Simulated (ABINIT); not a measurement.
Band structure of Li (P6_3/mmc, 4 atoms in the cell).

```yaml
crystal:
  lattice:
    - [3.08597, 0.00000, 0.00000]
    - [-1.54299, 2.67253, 0.00000]
    - [0.00000, 0.00000, 10.38989]
  atoms:
    - { symbol: Li, position: [0.00000, 0.00000, 0.00000] }
    - { symbol: Li, position: [0.00000, 0.00000, 0.50000] }
    - { symbol: Li, position: [0.33333, 0.66667, 0.25000] }
    - { symbol: Li, position: [0.66667, 0.33333, 0.75000] }
```

Level of theory: PBE, norm-conserving pseudopotentials (PseudoDojo nc-sr-05 PBE standard) (plane waves; ABINIT).

Settings: pseudos = [Li.upf]; ecut = 74 Ry; ixc = 11; occopt = 3; tsmear = 0.00367493 Ha; ngkpt = 16 16 5; nshiftk = 1; shiftk = 0 0 0; potentials = PseudoDojo nc-sr-05 PBE standard; kptopt = 1; nstep = 50; tolvrs1 = 1e-11; ndtset = 2.

The starting cell comes from a database of computed structures (which also holds hypothetical and non-ambient phases and stackings), without a prior relaxation at this level. Its lattice was rescaled by a random factor within 2.5 % of one.

Levels in eV from the Fermi level, bands 4 to 11:
```
point       4      5      6      7      8     9    10     11
-----  ------  -----  -----  -----  -----  ----  ----  -----
Γ      -46.58  -3.48  -2.43  -2.43  -0.13  2.51  7.23   7.24
M      -46.57   0.04   0.54   0.73   1.27  3.22  3.29   4.77
K      -46.57   1.64   1.64   2.20   2.25  2.44  2.44   3.95
A      -46.58  -3.22  -3.22  -1.18  -1.18  4.17  4.17  10.82
L      -46.57   0.21   0.21   1.06   1.06  3.53  3.53   4.37
H      -46.57   1.63   1.63   2.22   2.22  2.46  2.46   3.94
```

Bands cross the Fermi level along this path, so the cell is metallic at this level.
